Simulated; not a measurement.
**Band offsets of AlP against Si**

Offsets in eV, AlP less Si, by the potential line-up in superlattices of n layers of Si and m of AlP; unequal periods and cells without a usable line-up are left out; lattices are PBE's; HSE06 edges stand on the PBE line-up; where a layer carries a field, the mean of both interfaces. Materials are held in the type named, stable or not.

Levels used, each named beside its values: PBE (plane waves to 420 eV, PAW); HSE06 (plane waves to 420 eV, PAW). Geometries and values that name no level are of the first. No spin–orbit coupling; PBE gaps are too small against experiment. HSE06 ran on meshes of its own (5×4×5); its edges and gaps are taken over the mesh and over extra points off it, mostly where PBE has its edges.

```json
[
 {"type and plane": "(1) zinc blende (110)", "in-plane lattice": "Si -1 %", "n/m": "7/7", "interfaces": "plain", "ΔEv PBE": "-0.91", "ΔEc PBE": "+0.03", "ΔEv HSE06": "-1.04", "ΔEc HSE06": "+0.01"},
 {"type and plane": "(2) zinc blende (110)", "in-plane lattice": "Si -2 %", "n/m": "7/7", "interfaces": "plain", "ΔEv PBE": "-0.92", "ΔEc PBE": "+0.03", "ΔEv HSE06": "-1.05", "ΔEc HSE06": "+0.02"},
 {"type and plane": "(3) zinc blende (110)", "in-plane lattice": "Si +1 %", "n/m": "7/7", "interfaces": "plain", "ΔEv PBE": "-0.98", "ΔEc PBE": "+0.10", "ΔEv HSE06": "-1.11", "ΔEc HSE06": "+0.09"},
 {"type and plane": "(4) zinc blende (110)", "in-plane lattice": "Si +2 %", "n/m": "7/7", "interfaces": "plain", "ΔEv PBE": "-0.97", "ΔEc PBE": "+0.11", "ΔEv HSE06": "-1.10", "ΔEc HSE06": "+0.11"},
 {"type and plane": "(5) zinc blende (110)", "in-plane lattice": "Si +3 %", "n/m": "7/7", "interfaces": "plain", "ΔEv PBE": "-0.95", "ΔEc PBE": "+0.13", "ΔEv HSE06": "-1.08", "ΔEc HSE06": "+0.13"},
 {"type and plane": "(6) zinc blende (110)", "in-plane lattice": "Si", "n/m": "10/10", "interfaces": "plain", "ΔEv PBE": "-0.87", "ΔEc PBE": "+0.08", "ΔEv HSE06": "-1.01", "ΔEc HSE06": "…"},
 {"type and plane": "(7) zinc blende (110)", "in-plane lattice": "Si", "n/m": "7/7", "interfaces": "plain", "ΔEv PBE": "-0.91", "ΔEc PBE": "+0.04", "ΔEv HSE06": "-1.05", "ΔEc HSE06": "+0.03"}
]
```

Task: Complete the blanks.

Result: 
- (6) zinc blende (110), ΔEc HSE06: +0.06
